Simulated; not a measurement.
# Effect of Cs on a Li site, symmetric start on LiNbO3

The parent structure is a 20-atom supercell of LiNbO3 (space group R3c, No. 161; a = 5.134 Å, c = 13.827 Å (hexagonal axes)) at its relaxed geometry.

It is then changed as follows: one Li atom is replaced by Cs, atoms relaxed at fixed cell.

The values are results of PBEsol/PAW, no spin-orbit coupling, earlier PAW set, not measurements. Settings: 5×4×5 k-points, 0.01 eV Fermi–Dirac smearing.

| quantity | base | changed | shift |
|---|---|---|---|
| pressure | 0.0 GPa | 19.4 GPa | +19.4 GPa |
| gap of the supercell | 3.53 eV | 2.24 eV | -1.281 eV |
| total moment of the cell | – | 0.0 μB | – |
| energy gained by relaxation | – | 8.24 eV | – |
| largest displacement of a host atom from its site in the perfect cell | – | 0.62 Å | – |

Final structure:

```
CsLi3Nb4O12
1.0
    5.13420     0.00000     0.00000
    0.00000     5.92846     4.60885
    0.00000    -2.96423     4.60885
Cs Li Nb O
1 3 4 12
Direct
  0.98807   0.73859   0.47995
  0.49143   0.20168   0.91187
  0.00386   0.19865   0.39836
  0.49458   0.69977   0.91071
  0.99877   0.99024   0.95060
  0.50137   0.47268   0.48360
  0.00638   0.47559   0.99716
  0.49894   0.00220   0.46279
  0.87932   0.74821   0.98567
  0.35575   0.24557   0.53018
  0.31906   0.55125   0.19708
  0.80758   0.07982   0.67160
  0.81638   0.41603   0.31530
  0.32585   0.94780   0.81377
  0.25467   0.52623   0.74818
  0.71041   0.06071   0.18306
  0.11627   0.24342   0.99032
  0.50782   0.75399   0.50363
  0.71583   0.44579   0.79656
  0.20768   0.00061   0.26728
```

Cs⁺ replaces Li⁺ with the same charge, so all shells stay closed and the cell is non-magnetic. In so small a cell the defect repeats every few ångströms: this is an ordered compound, not a dilute defect. Cs started on the Li site, but the cell with Cs has no symmetry (P1), so none held the atoms in place, and Cs moved off the site. The small starting moment on Cs died away, as expected for a closed-shell ion. The defect cell is spin-polarised and ends with 0.0 μB.
